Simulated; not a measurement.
# Point defect Co_Mo in bcc Mo

Level of theory: PBE, PAW (plane waves to 420 eV). Cell and caveats: 54-site cell; 4×4×4 shifted k-points; start: the Mo site; no Hubbard U; not converged in cell size; the relaxation kept the symmetry of the starting site.

Neighbours after relaxation, in Å: of the Co atom: Mo 2.73, Mo 2.73, Mo 2.73, Mo 2.73, Mo 2.73, Mo 2.73, Mo 2.73, Mo 2.73 (the full first shell of a bcc site).

Formation energies E_f are those of the neutral cell. Chemical conditions: host crystal and elements as references (Δμ(Mo) = 0.00 eV, Δμ(Co) = 0.00 eV; Co taken from its element, since no compound that bounds it was computed at this level; only phases computed here count, gases as isolated molecules at 0 K). Reference phases: Co: hcp Co, ferromagnetic, Mo: bcc Mo.

```json
[
 {"charge": "0", "moment (μB)": "1.62", "largest move off a lattice site (Å)": "0.03", "E_f, host crystal and elements as references (eV)": "0.78"}
]
```

The host is a metal, so the moment needn't be a whole number and the defect has no charge levels in a gap. Only one starting moment (2 μB) was tried.

All states together cost very roughly 22 core-minutes.
